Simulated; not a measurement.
**Step by step: energy of one form of SiC over another**

Subject: the energy of one form of SiC over another. The value is E(A) − E(B), in meV per atom.

A: SiC (Fd-3), 48 atoms in the primitive cell, which was the one computed; this is a structure built by hand that this text hasn't matched to a measured one. Conventional cell: a = 14.9725 Å, b = 14.9725 Å, c = 14.9725 Å, α = 90.00°, β = 90.00°, γ = 90.00°.

B: SiC (Pm-3n), 12 atoms in the cell; this is a structure built by hand that this text hasn't matched to a measured one.
```yaml
crystal:
  lattice:
    - [5.35709, 0.00000, 0.00000]
    - [0.00000, 5.35709, 0.00000]
    - [0.00000, 0.00000, 5.35709]
  atoms:
    - { symbol: C, position: [0.25000, 0.00000, 0.50000] }
    - { symbol: C, position: [0.75000, 0.00000, 0.50000] }
    - { symbol: C, position: [0.50000, 0.25000, 0.00000] }
    - { symbol: C, position: [0.50000, 0.75000, 0.00000] }
    - { symbol: C, position: [0.00000, 0.50000, 0.25000] }
    - { symbol: C, position: [0.00000, 0.50000, 0.75000] }
    - { symbol: Si, position: [0.00000, 0.25000, 0.50000] }
    - { symbol: Si, position: [0.00000, 0.75000, 0.50000] }
    - { symbol: Si, position: [0.25000, 0.50000, 0.00000] }
    - { symbol: Si, position: [0.75000, 0.50000, 0.00000] }
    - { symbol: Si, position: [0.50000, 0.00000, 0.75000] }
    - { symbol: Si, position: [0.50000, 0.00000, 0.25000] }
```

Method: PAW, neutral cells at 0 K with nuclei at rest, on structures from PBE. The program runs with its default PAW set. Larger cells are relaxed from a start prepared with the learned potential CHGNet, on a coarser mesh till forces fall under 0.03 eV/Å, which some starts already meet. A dispersion term (D3(BJ), or D4 for r2SCAN) was computed beside these levels and is taken off wherever the name lacks it. No phonons were computed, so the higher form may be unstable once its symmetry is let go.

Total energies of the cells in eV, at zero smearing width. They compare only within one column; the weights balance every element.

```
cell            atoms  weight           PBE
--------------  -----  ------  ------------
A: SiC (Fd-3)      48      +1  -21268.58582
B: SiC (Pm-3n)     12      −4   -5320.28106
```

PBE: (-21268.58582) − 4 × (-5320.28106) = 12.538 eV; dividing by 48 atoms gives 261 meV/atom.

What follows from the PBE value: Against the thermal energy at 300 K, k_BT = 25.9 meV, the difference of 261.2 meV per atom is 10 k_BT. To turn the order at 1000 K, where k_BT = 86.2 meV, the higher one would need 3.0 k_B per atom more entropy.
